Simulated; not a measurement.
The parent structure is AlP in the zinc blende structure (space group F-43m, No. 216; a = 5.479 Å).

Structures relaxed with the program, r2SCAN, PAW, cutoff 500 eV, spin-orbit coupling left out.

Base:

Simulated powder pattern, Co Kα, λ = 1.79026 Å (kinematic, ideal powder, no thermal factors, no anomalous dispersion; the 14 strongest lines at most, above 2 %, up to 2θ = 90°):

| 2θ (°) | I/Imax (%) | hkl |
|---|---|---|
| 32.88 | 100 | (111) |
| 55.05 | 64 | (220) |
| 65.62 | 38 | (311) |
| 81.62 | 11 | (400) |

Modification: a fraction x = 0.5 of the Al sites is given to B, ordered in a cell of 4 atoms (starting symmetry R3m) and fully relaxed.

Starting cell:

```xyz
4
Lattice="-2.5257 2.5257 0.0000 -2.5257 0.0000 -2.5257 -5.0515 -2.5257 2.5257" Properties=species:S:1:pos:R:3 pbc="T T T"
P     -6.3143    -1.2629     1.2629
P     -6.3143     1.2629    -1.2629
B      0.0000     0.0000     0.0000
Al    -5.0515     0.0000     0.0000
```

Where do the lines fall after the change?


Simulated powder pattern, Co Kα, λ = 1.79026 Å (kinematic, ideal powder, no thermal factors, no anomalous dispersion; the 14 strongest lines at most, above 2 %, up to 2θ = 90°):

| 2θ (°) | d (Å) | I/Imax (%) | hkl |
|---|---|---|---|
| 17.30 | 5.951 | 5.9 | (003) |
| 34.57 | 3.013 | 5.4 | (101) |
| 35.02 | 2.975 | 28 | (006) |
| 36.07 | 2.892 | 100 | (012) |
| 41.58 | 2.522 | 7.4 | (104) |
| 45.35 | 2.322 | 13 | (015) |
| 54.40 | 1.958 | 12 | (107) |
| 59.56 | 1.802 | 32 | (018) |
| 60.96 | 1.765 | 36 | (110) |
| 71.00 | 1.542 | 10 | (1 0 10) |
| 72.28 | 1.518 | 19 | (116) |
| 72.92 | 1.506 | 12 | (202) |
| 79.16 | 1.405 | 2.6 | (205) |
| 86.13 | 1.311 | 3.3 | (027) |

The indices refer to each structure's own conventional cell; one index is shown for lines that coincide. The space group is now R3m (No. 160).

Each cell is one ordered arrangement of few atoms, which overstates ordering effects compared with a random alloy. Stability against distortions was not tested.
